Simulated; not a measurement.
The reference is TlBr in the CsCl type structure (space group Pm-3m, No. 221; a = 3.915 Å). Axes: x, y, z lie along the cube axes.

All numbers come from PBEsol, PAW, 420 eV (scalar-relativistic without spin-orbit coupling).

Now apply this change: the cell is scaled by 1.0300 in all directions; the atoms relax in the strained cell.

Q: Predict the stress tensor and what it implies for the stiffness.

A: Stress of the strained cell less that of the base (GPa, compression positive):
```
  -1.89    0.00    0.00
   0.00   -1.89    0.00
   0.00    0.00   -1.89
```

Then B = −ΔP/(ΔV/V₀) with ΔV/V₀ = 0.0927 gives secant stiffness values (nonlinear terms included at this strain): B ≈ 20 GPa.

As a check, the harmonic strain energy −½ V₀ Δσ:ε is 16 meV/atom; the computed energy rise is 18 meV/atom.

Whether these cells are dynamically stable was not tested.
